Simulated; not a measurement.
Li on the 1x1 (100) surface of rock-salt TiC (cut with top plane C + Ti), one in a 1x1 cell, started at the site 'top Ti'

Host crystal: rock-salt TiC, a metal or without a clear band gap (PBE).

Level of theory: PBE (plane waves to 420 eV, PAW).

Set-up: 9 atoms, 6.6 Å thick at the start under the adsorbate (thin: gaps and levels are the slab's own); mesh 10x10x1; 0.1 eV smearing; dipole correction on; 4 atoms held, the rest relaxed; symmetry of the start imposed; no spin, no spin-orbit, no U, no dispersion correction. At the end it is bonded to Ti. In PBE this state lies 0.71 eV over the lowest of the starts that converged ('bridge C-Ti (span 2.2 Å)').

- adsorption energy against an atom of bcc Li = 0.43 eV
- work function of the top face = 3.83 eV
- change of the work function = -0.62 eV
- change of the step from the bottom to the top vacuum level, against the clean slab = -0.62 eV
- energy released by relaxation = 0.017 eV
- height of the binding atom over the mean of the host atoms within 0.3 Å of the top one = 2.990 Å
- nearest host atoms of the binding atom = Ti at 3.07 Å, C at 3.62 Å
- largest move of a host atom = 0.04 Å
- cost = very roughly 60 core-seconds

A negative adsorption energy means that the adsorbate is more stable on the surface than in its reference.
